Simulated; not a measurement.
Be interstitial in zinc-blende BN. Computed with PBE, PAW (plane waves to 420 eV).

The input as run:

Input:
```yaml
crystal:
  lattice:
    - [7.2496712, 0.0, 0.0]
    - [0.0, 0.0, -7.2496712]
    - [0.0, 7.2496712, 0.0]
  atoms:
    - { symbol: B, position: [-0.0006991954, -0.0014939294, -0.0040528243] }
    - { symbol: B, position: [-0.0165742648, 0.24241704, 0.2479101896] }
    - { symbol: B, position: [0.2432108253, -0.0173666842, 0.2479094877] }
    - { symbol: B, position: [0.2507914359, 0.2499971303, -0.0083674283] }
    - { symbol: N, position: [0.1084607381, 0.1076698336, 0.359845332] }
    - { symbol: N, position: [0.125423142, 0.3730913482, 0.1252482111] }
    - { symbol: N, position: [0.3738841915, 0.124627875, 0.1252484197] }
    - { symbol: N, position: [0.3835032625, 0.3827132828, 0.3601068704] }
    - { symbol: B, position: [-0.0016927126, -0.0024874497, 0.4980923877] }
    - { symbol: B, position: [0.0002320672, 0.2501133196, 0.7470207413] }
    - { symbol: B, position: [0.2509080924, -0.0005636816, 0.7470215497] }
    - { symbol: B, position: [0.3010395273, 0.3002446836, 0.5534101636] }
    - { symbol: N, position: [0.1256126941, 0.124817893, 0.8723474683] }
    - { symbol: N, position: [0.1225212006, 0.3799487997, 0.6290872395] }
    - { symbol: N, position: [0.3807433535, 0.121725575, 0.6290898146] }
    - { symbol: N, position: [0.3762242672, 0.3754286969, 0.8796019721] }
    - { symbol: B, position: [-0.0020021955, 0.5019643978, -0.0021791111] }
    - { symbol: B, position: [-0.0017763908, 0.7489042198, 0.2477662128] }
    - { symbol: B, position: [0.2544710714, 0.5142424255, 0.2458546994] }
    - { symbol: B, position: [0.250643611, 0.7499469789, -0.003793066] }
    - { symbol: N, position: [0.1265894847, 0.6255338617, 0.3736211193] }
    - { symbol: N, position: [0.1243326608, 0.8700274833, 0.1189671196] }
    - { symbol: N, position: [0.3771124986, 0.6284732736, 0.1213486636] }
    - { symbol: N, position: [0.3748039376, 0.8735060025, 0.3740801217] }
    - { symbol: B, position: [0.0004476342, 0.4990460152, 0.4992407658] }
    - { symbol: B, position: [-0.0002070546, 0.749442498, 0.747599889] }
    - { symbol: B, position: [0.2489541737, 0.5034806971, 0.7528464732] }
    - { symbol: B, position: [0.251580392, 0.7505451187, 0.5014568764] }
    - { symbol: N, position: [0.1240085619, 0.6256763595, 0.8769779804] }
    - { symbol: N, position: [0.1250577679, 0.8751471457, 0.6235132394] }
    - { symbol: N, position: [0.3713197454, 0.6310149804, 0.6310281855] }
    - { symbol: N, position: [0.3755540439, 0.8761832043, 0.8740792155] }
    - { symbol: B, position: [0.5027587086, -0.0027975215, -0.0021779302] }
    - { symbol: B, position: [0.5150359806, 0.2536786853, 0.2458549604] }
    - { symbol: B, position: [0.7496993838, -0.0025714811, 0.2477667053] }
    - { symbol: B, position: [0.7507424085, 0.249849567, -0.0037930468] }
    - { symbol: N, position: [0.6263268502, 0.125795804, 0.3736215044] }
    - { symbol: N, position: [0.6292667626, 0.3763184582, 0.1213492369] }
    - { symbol: N, position: [0.8708225116, 0.1235376007, 0.1189675663] }
    - { symbol: N, position: [0.8743000062, 0.3740100138, 0.3740816827] }
    - { symbol: B, position: [0.4998383544, -0.0003462403, 0.4992401754] }
    - { symbol: B, position: [0.5042754319, 0.2481582842, 0.7528491958] }
    - { symbol: B, position: [0.7502381413, -0.0010022258, 0.7476001615] }
    - { symbol: B, position: [0.7513384252, 0.2507861716, 0.5014573923] }
    - { symbol: N, position: [0.6264719291, 0.123213591, 0.8769799432] }
    - { symbol: N, position: [0.6318088824, 0.3705260514, 0.6310279727] }
    - { symbol: N, position: [0.8759421698, 0.1242631756, 0.6235137013] }
    - { symbol: N, position: [0.8769786404, 0.374759607, 0.8740782766] }
    - { symbol: B, position: [0.5017718351, 0.5009775873, -0.0005931691] }
    - { symbol: B, position: [0.5064015825, 0.7482361204, 0.2512341462] }
    - { symbol: B, position: [0.7490304472, 0.505607294, 0.2512344407] }
    - { symbol: B, position: [0.7506710261, 0.7498762597, -0.0021896094] }
    - { symbol: N, position: [0.6337924453, 0.6329972447, 0.365470602] }
    - { symbol: N, position: [0.6250620939, 0.8762082306, 0.1220126788] }
    - { symbol: N, position: [0.8770031845, 0.6242674972, 0.1220121234] }
    - { symbol: N, position: [0.8748523393, 0.8740564182, 0.3732234704] }
    - { symbol: B, position: [0.4618066115, 0.4610133206, 0.5441045992] }
    - { symbol: B, position: [0.5012430297, 0.7516913296, 0.7478196305] }
    - { symbol: B, position: [0.7524864981, 0.5004490549, 0.7478195477] }
    - { symbol: B, position: [0.747843338, 0.7470492866, 0.4937857441] }
    - { symbol: N, position: [0.6261683149, 0.6253733804, 0.8731390509] }
    - { symbol: N, position: [0.6255149471, 0.8751477878, 0.622418545] }
    - { symbol: N, position: [0.8759418398, 0.6247205772, 0.6224188171] }
    - { symbol: N, position: [0.8752813482, 0.8744863384, 0.8720265027] }
    - { symbol: Be, position: [0.2445568541, 0.243757679, 0.2812225813] }
  host:
    repeats: [2, 2, 2]
    atoms:
      - { symbol: B, position: [0.0, 0.0, 0.0] }
      - { symbol: B, position: [0.0, 0.5, 0.5] }
      - { symbol: B, position: [0.5, 0.0, 0.5] }
      - { symbol: B, position: [0.5, 0.5, 0.0] }
      - { symbol: N, position: [0.25, 0.25, 0.75] }
      - { symbol: N, position: [0.25, 0.75, 0.25] }
      - { symbol: N, position: [0.75, 0.25, 0.25] }
      - { symbol: N, position: [0.75, 0.75, 0.75] }
basis:
  ecutwfc: 420
  ecutrho_ratio: 4
  xc_grid: 2
kpoints:
  mp_grid: { grid: [2, 2, 2], shift: [0.5, 0.5, 0.5] }
hamiltonian:
  xc: pbe
  dispersion: none
  pseudopotentials: { kind: paw }
scf:
  n_extra_bands: 10
  occupations: { method: fermi_dirac, width: 0.01 }
checkpoint:
  read: qp0m0.run
  write: qp0m0.mesh.run
  write_every: 1000
  write_wavefunctions: false
output:
  forces: true
  eigenvalues: true
  eigenstates:
    kpoints:
      - [0.0, 0.0, 0.0]
    e_range: [-5.5, 5.5]
    localisation: true
```

Program output, shortened and rounded:

```
WARN the atoms were moved onto the symmetric positions of the space group found under crystal.symmetry.tolerance 1.0e-5 (fractional …
WARN checkpoint.read: the run can stay near the saved state's solution: 13 site(s) moved relative to the saved geometry (max |Δs| = 2.376e-6 fractional) …
WARN dft: RAYON_NUM_THREADS=4 ignored (pool sized by the plan → 4); use --threads N
Pseudopotentials: kind: paw
Pseudopotential: B, paw, valence charge 3
Pseudopotential: N, paw, valence charge 5
Pseudopotential: Be, paw, valence charge 2
Functional definition: PBE
density extrapolation: transplant  |δρ|_rms = 1.036e-1 e/Å³  SAD shift = 9.575e-6 e/Å³
Crystal: 65 atoms, lattice volume = 381.026 Å³
Basis set: ecut = 420 eV, 7441 PW (Γ), exchange–correlation on 100×100×100 points (8 copies of the dense FFT grid, shifted against one another)
Bands: 139, of which v1, the nominal top of the filled ones, is band 129 counted from 1 (128 counted from 0)
Symmetry: 2 space group operations
Space group: Cm (ITA 8), of the structure as read, at distance tolerance 7.2e-5 Å
k-points: 3 of 8 (time reversal used)
Initial density: read from a saved state, or passed on in memory by an earlier SCF of this step, an earlier step, the calling program or the single point that …
Initial wavefunctions: pseudopotential atomic-orbital guess
Eigensolver: davidson
Functional: x = pbe(κ = 0.804, μ = 0.219515), c = pbe(β = 0.066725)
iter 1 solved again at ethr=5.60e-8 eV; its pass at ethr=3.10e-3 eV (dr2=1.44e-4 eV) is discarded
SCF iter   1: F=—  HF=-17435.867107 eV  |F-HF|=—  |Δ(HF+E_count)|=         —  Δρ=4.10e-6  dr2=3.81e-8  ethr=5.60e-8  ⟨swp⟩=4.7  Hψ=3508  notcnv=0
all-band conjugate gradients solve this SCF's bands
preconditioner: auto → Resta (q_TF=auto, 2.557 Å⁻¹)
SCF iter   2: F=—  HF=-17435.866023 eV  |F-HF|=—  |Δ(HF+E_count)|=   1.08e-3  Δρ=2.29e-6  dr2=1.24e-8  ethr=1.48e-11  ⟨swp⟩=9.0  Hψ=1865  notcnv=0
SCF iter   3: F=-17435.866023 eV  HF=-17435.866023 eV  |F-HF|=1.09e-10  |Δ(HF+E_count)|=  4.00e-10  Δρ=9.07e-7  dr2=2.38e-9  ethr=4.81e-12  ⟨swp⟩=1.0  Hψ=1233  notcnv=0
SCF 1 converged in 3 iterations: F = -17435.866023 eV  dr2 = 2.38e-9
NSCF: frozen V_eff on 1 k-points
SCF converged after 3 iterations
Stability not checked: this state was not tested for a lower state beside it, because too few of the mixer's solves of this state at the end of the SCF gave a …
Free energy (F): -17435.866023 eV
Harris-Foulkes:  -17435.866023 eV  (|F-HF|=1.09e-10)
Internal energy: -17435.866023 eV  (E = F + TS)
E sigma→0 (E₀):  -17435.866023 eV
Fermi energy:    15.106452 eV
--- Per-component energies (eV) ---
  E_band       = 869.730141
  E_kinetic    = 5987.108416
  E_local      = -5666.513641  (includes V_loc(G=0)·N_el)
  E_nonlocal   = 1819.972890
  E_hartree    = 1599.751890
  E_xc         = -3016.594388
  E_vxc        = -3748.715260  (∫ρ·V_xc dr)
  E_paw        = -6667.900143  (= ΣΔE_a)
  E_vpaw       = -721.628996  (= ΣTr[D̂ρ^β])
  E_aug_tail   = 0.003276  (compensation charges beyond the density's cutoff)
  E_ewald      = -11491.694323
  E_smearing   = -0.000000  (= −TS)
  E_closure    = 0.000000  (closes the sum)
  Σ components = -17435.866023   (vs F -17435.866023, Δ=0.00e0)
  [band-id]    e_kinetic+e_local+e_nonlocal+2·e_hartree+e_vxc+e_vpaw+e_augmentation_tail = 869.730464   (vs E_band 869.730141, Δ=3.23e-4)
--- Forces (eV/Å), atoms counted from 1 ---
  atom   1  B     -0.00048368    -0.00027129     0.00048368
  atom   2  B     -0.00018793    -0.00012712    -0.00227485
  atom   3  B      0.00227485    -0.00012712     0.00018793
  atom   4  B      0.00013134     0.00235870    -0.00013134
  atom   5  N     -0.00077800     0.00245185     0.00077800
  atom   6  N     -0.00045709    -0.00116559    -0.00102596
  atom   7  N      0.00102596    -0.00116559     0.00045709
  atom   8  N      0.00093421     0.00027683    -0.00093421
  atom   9  B     -0.00047304     0.00018430     0.00047304
  atom  10  B      0.00049798     0.00186500     0.00164499
  atom  11  B     -0.00164499     0.00186500    -0.00049798
  atom  12  B     -0.00303112     0.00223704     0.00303112
  atom  13  N      0.00120885    -0.00080966    -0.00120885
  atom  14  N      0.00386056    -0.00160457     0.00105144
  atom  15  N     -0.00105144    -0.00160457    -0.00386056
  atom  16  N     -0.00040454    -0.00184945     0.00040454
  atom  17  B     -0.00085975    -0.00073791    -0.00125787
  atom  18  B     -0.00025214     0.00000459     0.00063518
  atom  19  B     -0.00255030    -0.00182640    -0.00123279
  atom  20  B     -0.00018296    -0.00043451     0.00035807
  atom  21  N     -0.00043572     0.00071306     0.00051907
  atom  22  N     -0.00088188    -0.00079626    -0.00041308
  atom  23  N      0.00024163     0.00030657     0.00124100
  atom  24  N      0.00006310     0.00111911    -0.00049540
  atom  25  B     -0.00139076    -0.00198548    -0.00188147
  atom  26  B     -0.00150134     0.00112631     0.00028292
  atom  27  B     -0.00245336     0.00424763    -0.00319964
  atom  28  B     -0.00014348    -0.00182791     0.00012720
  atom  29  N      0.00117647    -0.00172168     0.00146974
  atom  30  N      0.00114351     0.00002029    -0.00027654
  atom  31  N     -0.00081152     0.00130230     0.00169014
  atom  32  N     -0.00017325    -0.00128084    -0.00105886
  atom  33  B      0.00125787    -0.00073791     0.00085975
  atom  34  B      0.00123279    -0.00182640     0.00255030
  atom  35  B     -0.00063518     0.00000459     0.00025214
  atom  36  B     -0.00035807    -0.00043451     0.00018296
  atom  37  N     -0.00051907     0.00071306     0.00043572
  atom  38  N     -0.00124100     0.00030657    -0.00024163
  atom  39  N      0.00041308    -0.00079626     0.00088188
  atom  40  N      0.00049540     0.00111911    -0.00006310
  atom  41  B      0.00188147    -0.00198548     0.00139076
  atom  42  B      0.00319964     0.00424763     0.00245336
  atom  43  B     -0.00028292     0.00112631     0.00150134
  atom  44  B     -0.00012720    -0.00182791     0.00014348
  atom  45  N     -0.00146974    -0.00172168    -0.00117647
  atom  46  N     -0.00169014     0.00130230     0.00081152
  atom  47  N      0.00027654     0.00002029    -0.00114351
  atom  48  N      0.00105886    -0.00128084     0.00017325
  atom  49  B      0.00065308     0.00009548    -0.00065308
  atom  50  B      0.00012974     0.00027338     0.00019301
  atom  51  B     -0.00019301     0.00027338    -0.00012974
  atom  52  B      0.00036681    -0.00030493    -0.00036681
  atom  53  N     -0.00129551     0.00067743     0.00129551
  atom  54  N      0.00098724     0.00057478     0.00027064
  atom  55  N     -0.00027064     0.00057478    -0.00098724
  atom  56  N      0.00130963    -0.00062788    -0.00130963
  atom  57  B      0.00172920    -0.00251464    -0.00172920
  atom  58  B      0.00151628     0.00089188     0.00009419
  atom  59  B     -0.00009419     0.00089188    -0.00151628
  atom  60  B     -0.00099225     0.00022389     0.00099225
  atom  61  N     -0.00036893     0.00053993     0.00036893
  atom  62  N     -0.00071572     0.00035699    -0.00042878
  atom  63  N      0.00042878     0.00035699     0.00071572
  atom  64  N     -0.00013212     0.00061746     0.00013212
  atom  65  Be     0.00103102    -0.00187820    -0.00103102
  max |Σ_I F_I| component: 8.08e-6 eV/Å
--- Band table (eV) ---
  k-point 0: bands = [bands 118 to 139 of 139] ["9.4070", "9.4685", "9.6354", "9.7629", "9.7886", "9.9567", "10.0321", "10.2851", "10.4250", "10.7424", "11.7887", "13.6612", "16.5444", "16.6572", "17.1940", "17.9379", "17.9496", "18.1099", "18.7194", "19.0309", "19.1625", "19.2382"]
  k-point 1: bands = [bands 118 to 139 of 139] ["9.3828", "9.4491", "9.6370", "9.7186", "9.7316", "9.9918", "10.0170", "10.2464", "10.7458", "11.0032", "11.3685", "13.6630", "16.5911", "16.6997", "17.2346", "17.8991", "17.9350", "18.2059", "18.7156", "18.9454", "19.0520", "19.0867"]
  k-point 2: bands = [bands 118 to 139 of 139] ["9.3327", "9.5409", "9.6042", "9.7062", "9.7588", "9.8193", "10.0094", "10.2444", "10.4968", "10.9174", "11.8058", "13.5600", "16.5807", "16.7120", "17.1652", "17.9667", "18.0422", "18.1951", "18.5702", "18.9969", "19.0408", "19.2276"]
```
